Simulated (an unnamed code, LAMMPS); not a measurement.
# How well does each level of theory give the lattice parameter c of L1₀ (CuAu-type) CoPt?

Reference value: 3.707 Å (measured, temperature not stated, not corrected to a static lattice; as tabulated in Karoui et al. (2013), arXiv:1204.5845).

| level (code) | value (Å) | difference (%) |
|---|---|---|
| Lennard-Jones jacobson2022 (LAMMPS) | 3.525 | -4.91 |
| LDA (unnamed code) | 3.618 | -2.40 |
| PBE (unnamed code) | 3.728 | +0.57 |
| rVV10 (unnamed code) | 3.744 | +1.00 |
| r²SCAN-D4 (unnamed code) | 3.715 | +0.22 |

Leaving aside Lennard-Jones jacobson2022 (doubt noted below): The reference's temperature isn't stated, so close values are not ranked against it.

The reference isn't brought to a static lattice, while the calculations are for one, so the differences are not the levels' errors alone. Spin-polarised runs: LDA (parallel moments), PBE (parallel moments), rVV10 (parallel moments), r²SCAN-D4 (parallel moments). Density-functional levels without +SOC have no spin–orbit coupling. Lennard-Jones jacobson2022: the pair parameters belong to the elements and are mixed by rule. Lennard-Jones jacobson2022: the symmetry was kept in the relaxation, so stability against lower-symmetry distortions was not tested. Cutoffs differ between the levels. The unnamed code's density-functional and Hartree–Fock values are scalar-relativistic unless marked +SOC, with PAW data made under PBE.

Empirical potentials (Lennard-Jones jacobson2022) are fitted to chosen data: where that held the value shown, agreement is built in, and what lay outside the fit can be far off.

Differences are worked out from the printed values.

The unnamed code is a quantum-chemistry and plane-wave program.
